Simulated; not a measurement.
An ideal cubic perovskite cell is held by its symmetry; such compounds can tilt or shift off centre at room temperature. The starting structures come from a database of crystals and need not be the phases stable at ambient conditions.

 Where the default PAW files enter, the runs use the earlier of the program's two default sets.

# Evanescent states of CsHgF₃ (Pm-3m, cubic perovskite, not sure to be the ambient phase, 5 atoms a cell, 19.4 Å³ an atom) along the normal of (001)

All values below come from PBEsol (plane waves, PAW).

No gap correction and no spin-orbit coupling; mid-gap values are interpolated between computed energies.

Energies count from the valence-band top; κ is the least over a 8×8 mesh across the current.

```tsv
E (eV)	κ (1/Å)	where
0.03	0.052	off Γ
0.07	0.089	off Γ
0.12	…	off Γ
0.17	…	off Γ
0.23	…	off Γ
0.28	…	Γ
0.33	…	Γ
0.38	…	Γ
0.42	0.090	Γ
0.47	0.063	Γ
```

Q: Fill in the missing entries.

A: 
- 0.12, κ (1/Å): 0.114
- 0.17, κ (1/Å): 0.135
- 0.23, κ (1/Å): 0.153
- 0.28, κ (1/Å): 0.141
- 0.33, κ (1/Å): 0.126
- 0.38, κ (1/Å): 0.110
